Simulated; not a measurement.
Consider a periodic stack without vacuum, rock-salt ZrC (0 0 1) on alpha cristobalite (0 0 1) (film strained to the substrate, faces as cut): substrate slab Si16O32, film C20Zr20, surface cells [[-1, 1], [-1, -1]] and [[-3, -1], [-1, -2]], film strained by -3.5 and -3.5 %, faces O/O and CZr/CZr as cut (like faces can put a slab off its formula). Its start:

```yaml
crystal:
  lattice:
    - [7.18852, 0.00000, 0.07822]
    - [0.00000, 7.18852, 0.00155]
    - [0.26973, 3.00292, 24.16412]
  atoms:
    - { symbol: Si, position: [0.22528, 0.90345, 0.21587] }
    - { symbol: Si, position: [0.77127, 0.40340, 0.19646] }
    - { symbol: Si, position: [0.78603, 0.93450, 0.05046] }
    - { symbol: Si, position: [0.38665, 0.41753, 0.06854] }
    - { symbol: Si, position: [0.52881, 0.73233, 0.13762] }
    - { symbol: Si, position: [0.03168, 0.17483, 0.12323] }
    - { symbol: Si, position: [0.50484, 0.13595, 0.27562] }
    - { symbol: Si, position: [0.99544, 0.56985, 0.28761] }
    - { symbol: O, position: [0.31444, 0.05073, 0.25347] }
    - { symbol: O, position: [0.91872, 0.43573, 0.24391] }
    - { symbol: O, position: [0.39026, 0.81058, 0.18228] }
    - { symbol: O, position: [0.87891, 0.31216, 0.14651] }
    - { symbol: O, position: [0.61740, 0.91477, 0.09838] }
    - { symbol: O, position: [0.22278, 0.28563, 0.10058] }
    - { symbol: O, position: [0.68666, 0.60493, 0.17086] }
    - { symbol: O, position: [0.08113, 0.01068, 0.17219] }
    - { symbol: O, position: [0.57891, 0.31581, 0.05515] }
    - { symbol: O, position: [0.86966, 0.72424, 0.04928] }
    - { symbol: O, position: [0.60524, 0.26493, 0.22352] }
    - { symbol: O, position: [0.10958, 0.74469, 0.25461] }
    - { symbol: O, position: [0.64511, 0.96876, 0.29898] }
    - { symbol: O, position: [0.13112, 0.44779, 0.33001] }
    - { symbol: O, position: [0.40890, 0.60403, 0.09980] }
    - { symbol: O, position: [0.95228, 0.07901, 0.06983] }
    - { symbol: Si, position: [0.18929, 0.77746, 0.51662] }
    - { symbol: Si, position: [0.75913, 0.27898, 0.49252] }
    - { symbol: Si, position: [0.74259, 0.83002, 0.34784] }
    - { symbol: Si, position: [0.28762, 0.32921, 0.36583] }
    - { symbol: Si, position: [0.50054, 0.59862, 0.44057] }
    - { symbol: Si, position: [0.99636, 0.03948, 0.42195] }
    - { symbol: Si, position: [0.48904, 0.00293, 0.57140] }
    - { symbol: Si, position: [0.09610, 0.37041, 0.57160] }
    - { symbol: O, position: [0.26997, 0.94262, 0.55273] }
    - { symbol: O, position: [0.94199, 0.29093, 0.53139] }
    - { symbol: O, position: [0.35752, 0.69166, 0.48240] }
    - { symbol: O, position: [0.83462, 0.18358, 0.43893] }
    - { symbol: O, position: [0.59229, 0.76759, 0.39784] }
    - { symbol: O, position: [0.18862, 0.14999, 0.40279] }
    - { symbol: O, position: [0.67086, 0.48481, 0.47346] }
    - { symbol: O, position: [0.03817, 0.88305, 0.47496] }
    - { symbol: O, position: [0.44924, 0.25906, 0.32526] }
    - { symbol: O, position: [0.81966, 0.64588, 0.32184] }
    - { symbol: O, position: [0.59659, 0.14720, 0.52416] }
    - { symbol: O, position: [0.06916, 0.61246, 0.55754] }
    - { symbol: O, position: [0.59912, 0.80227, 0.57410] }
    - { symbol: O, position: [0.31955, 0.34935, 0.56557] }
    - { symbol: O, position: [0.38440, 0.45642, 0.40763] }
    - { symbol: O, position: [0.91852, 0.93627, 0.37150] }
    - { symbol: C, position: [0.96919, 0.50743, 0.75893] }
    - { symbol: C, position: [0.57015, 0.70850, 0.76087] }
    - { symbol: C, position: [0.76946, 0.10814, 0.75955] }
    - { symbol: C, position: [0.36760, 0.30604, 0.75654] }
    - { symbol: C, position: [0.17240, 0.91298, 0.75595] }
    - { symbol: C, position: [0.88025, 0.85291, 0.66443] }
    - { symbol: C, position: [0.47957, 0.05268, 0.64623] }
    - { symbol: C, position: [0.68045, 0.44334, 0.66281] }
    - { symbol: C, position: [0.27870, 0.64874, 0.66375] }
    - { symbol: C, position: [0.06683, 0.26443, 0.64589] }
    - { symbol: C, position: [0.95104, 0.41972, 0.95803] }
    - { symbol: C, position: [0.54918, 0.62683, 0.95922] }
    - { symbol: C, position: [0.74701, 0.01813, 0.97529] }
    - { symbol: C, position: [0.34885, 0.22473, 0.95870] }
    - { symbol: C, position: [0.15317, 0.82811, 0.95532] }
    - { symbol: C, position: [0.86123, 0.76733, 0.86144] }
    - { symbol: C, position: [0.46285, 0.96623, 0.86026] }
    - { symbol: C, position: [0.65841, 0.36285, 0.86260] }
    - { symbol: C, position: [0.25974, 0.56571, 0.86005] }
    - { symbol: C, position: [0.05836, 0.16587, 0.86033] }
    - { symbol: Zr, position: [0.86981, 0.80874, 0.76079] }
    - { symbol: Zr, position: [0.47079, 0.00771, 0.75984] }
    - { symbol: Zr, position: [0.66690, 0.40619, 0.76000] }
    - { symbol: Zr, position: [0.27111, 0.60703, 0.75919] }
    - { symbol: Zr, position: [0.06880, 0.20915, 0.75934] }
    - { symbol: Zr, position: [0.97664, 0.56164, 0.66147] }
    - { symbol: Zr, position: [0.58372, 0.73856, 0.65950] }
    - { symbol: Zr, position: [0.77615, 0.14893, 0.65929] }
    - { symbol: Zr, position: [0.38274, 0.35578, 0.65305] }
    - { symbol: Zr, position: [0.17681, 0.94722, 0.65763] }
    - { symbol: Zr, position: [0.85663, 0.71246, 0.96380] }
    - { symbol: Zr, position: [0.44675, 0.92208, 0.95997] }
    - { symbol: Zr, position: [0.64527, 0.32479, 0.96915] }
    - { symbol: Zr, position: [0.24966, 0.52679, 0.95597] }
    - { symbol: Zr, position: [0.05483, 0.12431, 0.96257] }
    - { symbol: Zr, position: [0.95621, 0.46397, 0.86086] }
    - { symbol: Zr, position: [0.56322, 0.66402, 0.86132] }
    - { symbol: Zr, position: [0.76040, 0.06571, 0.86319] }
    - { symbol: Zr, position: [0.36064, 0.26513, 0.86043] }
    - { symbol: Zr, position: [0.15975, 0.86751, 0.85925] }
```

The start was prepared with a machine-learned potential, and the result is one local minimum, with the in-plane cell held and forces under 0.04 eV/Å; the film can end far from its bulk form.

Calculation: PBE (plane waves to 420 eV, PAW). Spin–orbit coupling is left out; the runs are not spin-polarised; PBE gaps are too small against experiment. Its k-point mesh 4×4×1, Fermi–Dirac width 0.05 eV.

Problem. Predict the relaxed interface.

Solution. 
```
Item                                                                                       Result
--------------------------------------------------------------------------------  ---------------
interface area                                                                            51.7 Å²
period                                                                                    23.40 Å
gaps between the outermost planes at the two interfaces                           1.76 and 1.75 Å
Si–Zr contacts across the interfaces within 1.22 times the sum of covalent radii  12, mean 3.01 Å
O–Zr contacts across the interfaces within 1.22 times the sum of covalent radii    8, mean 2.29 Å
C–Si contacts across the interfaces within 1.22 times the sum of covalent radii    4, mean 1.93 Å
```
